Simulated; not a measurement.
Consider this model of amorphous Si$_{24}$O$_{48}$Au.

```
CELL_PARAMETERS angstrom
     10.47972     0.00000     0.00000
      0.00000    10.47972     0.00000
      0.00000     0.00000    10.47972
ATOMIC_POSITIONS crystal
  Si 0.75697 0.74627 0.33310
  Si 0.54694 0.20839 0.35958
  Si 0.71184 0.00132 0.98180
  Si 0.71341 0.71875 0.06060
  Si 0.32125 0.40510 0.03628
  Si 0.38201 0.36304 0.52747
  Si 0.00411 0.28525 0.30908
  Si 0.58195 0.46783 0.95571
  Si 0.13686 0.53897 0.21789
  Si 0.63627 0.36641 0.67670
  Si 0.96808 0.98752 0.55115
  Si 0.80647 0.22294 0.49979
  Si 0.54264 0.22594 0.07682
  Si 0.14879 0.04680 0.24193
  Si 0.35800 0.99550 0.44284
  Si 0.96848 0.61602 0.97147
  Si 0.74973 0.87879 0.70682
  Si 0.20541 0.14972 0.63262
  Si 0.57985 0.91906 0.46653
  Si 0.11461 0.28886 0.85143
  Si 0.77071 0.61586 0.61161
  Si 0.01581 0.53736 0.75639
  Si 0.96627 0.15517 0.05830
  Si 0.05065 0.79658 0.33236
  O  0.49815 0.31423 0.62626
  O  0.08533 0.15240 0.33855
  O  0.86161 0.72197 0.01451
  O  0.63936 0.92868 0.60596
  O  0.42617 0.48515 0.95337
  O  0.25457 0.27338 0.55427
  O  0.85189 0.07295 0.48605
  O  0.06623 0.66218 0.85570
  O  0.60146 0.11375 0.98435
  O  0.67621 0.88081 0.35445
  O  0.06514 0.38466 0.74036
  O  0.75248 0.67417 0.46792
  O  0.91726 0.31090 0.43586
  O  0.66873 0.50066 0.60782
  O  0.90310 0.77324 0.29568
  O  0.10948 0.09745 0.09939
  O  0.29377 0.03214 0.30771
  O  0.29508 0.03059 0.57787
  O  0.91591 0.57146 0.63719
  O  0.92766 0.25474 0.17474
  O  0.69469 0.67486 0.21074
  O  0.68571 0.24709 0.40577
  O  0.43400 0.30705 0.38608
  O  0.63035 0.39454 0.82810
  O  0.27602 0.49611 0.15715
  O  0.03852 0.57336 0.10358
  O  0.90953 0.50163 0.88327
  O  0.89487 0.90195 0.65732
  O  0.13389 0.66425 0.31669
  O  0.73029 0.96274 0.83300
  O  0.04956 0.88209 0.46626
  O  0.75330 0.26425 0.64116
  O  0.08909 0.41288 0.29542
  O  0.06133 0.09591 0.60975
  O  0.19286 0.36997 0.95830
  O  0.10536 0.89894 0.23006
  O  0.50980 0.06905 0.43867
  O  0.99264 0.21939 0.92042
  O  0.43453 0.85848 0.45460
  O  0.66400 0.86804 0.05061
  O  0.55778 0.15964 0.21574
  O  0.20995 0.18135 0.78508
  O  0.63796 0.61048 0.97836
  O  0.39077 0.26524 0.06559
  O  0.61928 0.36277 0.06788
  O  0.35638 0.51137 0.52040
  O  0.72866 0.72520 0.71709
  O  0.84684 0.05402 0.04337
  Au 0.21409 0.59722 0.63732
```

Methods: PBE, scalar-relativistic without spin-orbit coupling; r2SCAN, scalar-relativistic without spin-orbit coupling; HSE06, scalar-relativistic without spin-orbit coupling. Neutral PBE cell, which sets geometry, pressure and energy: sampling: a 2×2×2 Γ-centred mesh; Fermi-Dirac width 0.02 eV; collinear spin, started from a total moment of 1 μB. In the spin-polarised cell the level spacing at the Fermi energy can part levels of unlike spin. Exact exchange is cut at the faces of this 10 Å cell, which leaves hybrid gaps a finite-size error.

Preparation: random packing, a CHGNet melt and quench, and a DFT relaxation. O atoms were pushed apart during the dynamics, to hinder bonds among them. The hot cell started wider than the set density and was brought back towards it in steps. It is the lowest in DFT energy of 2 quenches. It is a model cell: composition and starting density were chosen by hand, and all elements were melted together. No dispersion term was used. Cooling ran many orders faster than in experiment, which tends to leave more defects and strain. Values belong to this one cell and scatter from quench to quench. The volume was free in the relaxation, at fixed shape.

Question: Give the pressure and the spacing of the highest filled and lowest empty levels.

Answer: 
The pressure on a 2×2×2 Γ-centred mesh is -0.02 GPa and the largest force and stress component on that mesh (the relaxation ran on the zone centre alone) comes out as 0.06 eV/Å and 1.7 GPa. The level spacing at the Fermi energy on a 2×2×2 Γ-centred mesh (PBE) comes out as 0.64 eV. The level spacing at the Fermi energy at the zone centre (PBE) comes out as 0.68 eV, the level spacing at the Fermi energy at the zone centre (r2SCAN) comes out as 1.24 eV and the level spacing at the Fermi energy at the zone centre (HSE06) is 1.89 eV. The distance between the nearest levels spread over more than a fifth of the atoms or a third of the atoms of their main element (six at least) (PBE, zone centre) is 5.17 eV. The net moment is 1.00 μB.

Question: At PBE and the zone centre, how localised are the states just below and above the Fermi level (participation number: the atoms over which a state spreads)?

Answer: The highest filled state is spread over 3.7 atoms' worth, largest on Au73, with weights by element (charge in smoothed Voronoi cells) Au 0.48, O 0.38, Si 0.14. The lowest empty state is spread over 3.9 atoms' worth, largest on Au73, with weights by element (charge in smoothed Voronoi cells) Au 0.46, O 0.39, Si 0.15.

At PBE the levels at both edges of the gap are localised (band-tail or defect states), and the nearest spread-out levels lie 5.2 eV apart at the zone centre.

Neighbours within Si-Si 2.60 Å, Si-O 1.94 Å, Si-Au 2.72 Å, O-O 1.58 Å, O-Au 2.42 Å, Au-Au 2.99 Å count as bonded. Two cations that share two anions don't count as bonded, nor two that share one unless they lie closer than Si-Si 2.38 Å, Si-Au 2.64 Å, Au-Au 2.91 Å.

Added carriers, by PBE, scalar-relativistic without spin-orbit coupling on the zone centre alone. Charged cells keep the cell fixed and stand in a uniform background, with no image correction, at a width of 0.01 eV; where the count is odd the moment is locked at 1 μB, unless the neutral cell bore moments. Each starts from the undistorted neutral geometry alone. PBE's self-interaction favours spread-out carriers, so it can miss traps that a hybrid finds.

Question: What happens at PBE when the cell takes an extra electron and the atoms relax?

Answer: Relaxation lowers the charged cell by 0.72 eV. The largest moves are Au73 0.29 Å, O70 0.28 Å, Si22 0.23 Å, O32 0.20 Å. No bond crosses its cut-off with a change of over 0.15 Å (metal-metal contacts aside). Made neutral again at that geometry, the cell lies +0.79 eV from the neutral start.

Question: What happens at PBE when the cell takes a hole and the atoms relax?

Answer: Relaxation lowers the charged cell by 1.47 eV. The largest moves are Au73 0.62 Å, Si22 0.52 Å, O32 0.44 Å, O70 0.42 Å. Bonds formed: O32-Au73. Made neutral again at that geometry, the cell lies +0.92 eV from the neutral start.
